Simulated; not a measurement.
**What biaxial strain −0.96 %, plane normal [001], relaxed out of plane does to LaB6**

Consider LaB6 (space group Pm-3m, No. 221; a = 4.155 Å). Axes: x, y, z lie along the cube axes.

Now apply this change: biaxial strain −0.96 %, plane normal [001], relaxed out of plane (Cartesian); in-plane vectors clamped, the third vector and the atoms free.

Method: PBE/PAW, without spin-orbit coupling. k-mesh 11×11×11 (Γ-centred); smearing 0.05 eV (Fermi–Dirac).

```json
[
 {"quantity": "volume per atom", "base": "10.25 Å³", "changed": "10.06 Å³", "shift": "-0.19 Å³"},
 {"quantity": "space group", "base": "Pm-3m (No. 221)", "changed": "P4/mmm (No. 123)", "shift": "–"},
 {"quantity": "shortest interatomic distance", "base": "1.660 Å", "changed": "1.642 Å", "shift": "-0.018 Å"},
 {"quantity": "energy relative to the base (free energy F)", "base": "0 meV/atom", "changed": "+3.0 meV/atom", "shift": "+3.0 meV/atom"},
 {"quantity": "pressure (mean of the normal stresses, compression positive)", "base": "0.0 GPa", "changed": "3.3 GPa", "shift": "+3.3 GPa"},
 {"quantity": "band gap", "base": "zero", "changed": "zero", "shift": "–"},
 {"quantity": "out-of-plane strain (rough)", "base": "–", "changed": "+0.10 %", "shift": "–"},
 {"quantity": "mean in-plane stress (compression positive) (rough)", "base": "–", "changed": "+5.0 GPa", "shift": "–"}
]
```

Cost of the whole job for the changed cell (relaxation, final SCF and bands): about 60 core-seconds (a rough figure).

Without a gap, meshes like the base's 11×11×11 leave anisotropic stresses uncertain by several tenths of a GPa, and small strain energies with them. Whether these cells are dynamically stable was not tested. The final runs are not spin-polarised. An odd electron count without spin: LaB6.
